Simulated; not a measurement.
# A computed series for HgTe: response to strain

Base system: HgTe in the zinc blende structure (space group F-43m, No. 216).

```yaml
crystal:
  lattice:
    - [0.00000, 3.32533, 3.32533]
    - [3.32533, 0.00000, 3.32533]
    - [3.32533, 3.32533, 0.00000]
  atoms:
    - { symbol: Hg, position: [0.00000, 0.00000, 0.00000] }
    - { symbol: Te, position: [0.25000, 0.25000, 0.25000] }
```

Strains are applied to the cell and any free atomic positions relax.

The values are results of PBE, PAW, 420 eV (spin-orbit coupling left out), not measurements.

Candidates:
(a) isotropic strain +3.00 %
(b) isotropic strain −1.50 %
(c) isotropic strain −1.00 %
(d) isotropic strain −2.00 %
(e) isotropic strain −0.50 %

Notes on the quantities. energy relative to the base: free energy F.

Problem. Order them by energy relative to the base, lowest first.

Solution. (e) isotropic strain −0.50 % (+0.9 meV/atom), (c) isotropic strain −1.00 % (+3.7 meV/atom), (b) isotropic strain −1.50 % (+8.5 meV/atom), (d) isotropic strain −2.00 % (+15 meV/atom), (a) isotropic strain +3.00 % (+28 meV/atom)

Stability against distortions was not tested. The final runs are not spin-polarised.
